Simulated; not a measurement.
(ZnS)n/(ZnSe)m (10-10) superlattices, wurtzite type

Atoms and period relaxed at a fixed in-plane lattice; gaps on the mesh and listed points. Materials are held in the type named, stable or not.

Calculation: PBE (plane waves to 420 eV, PAW). Spin–orbit coupling is left out; PBE gaps are too small against experiment.

```
n/m      in-plane lattice  period (Å)  PBE gap (eV)
-------  ----------------  ----------  ------------
(1) 1/1               ZnS           ?             ?
(2) 2/4               ZnS       21.29          1.31
(3) 2/8               ZnS       35.93          1.28
(4) 4/4               ZnS       27.95          1.33
(5) 6/2               ZnS       27.29          1.43
(6) 4/4              ZnSe       26.85          1.22
```

Task: Some entries are withheld; supply them.

Result: 
- (1) 1/1, PBE gap (eV): 1.47
- (1) 1/1, period (Å): 6.99
